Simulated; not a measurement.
Results of RPBE (PAW) for wurtzite ZnTe (metastable phase).

Settings: plane-wave cutoff 520 eV, 12×12×6 k mesh (along the axes of the cell as run), Fermi–Dirac smearing 0.01 eV, scalar-relativistic PAW data made under PBE.

Properties against volume:

Shape and atoms are relaxed at each volume.

```
V (Å³/atom)  P (GPa)  direct gap at Γ (eV)  c (Å)  a (Å)
-----------  -------  --------------------  -----  -----
29.532          1.69                 1.234  7.177  4.359
30.147          0.80                 1.144  7.221  4.391
30.762          0.00                 1.052  7.270  4.421
31.378         -0.71                 0.965  7.318  4.450
31.993         -1.34                 0.886  7.361  4.481
```

A straight line through the gaps at Γ against ln V gives a volume deformation potential dE_g(Γ)/d ln V of -4.4 eV: the gap at Γ widens under compression.

Note: the cell is over a tenth larger than the published one: the level's own overestimate first of all, though another phase or state, or a fault of the published cell, is possible; the bulk modulus comes from volumes at which shape and atoms were relaxed.

Spin–orbit coupling is not included; with these elements it can move the gap by several tenths of an eV or more.
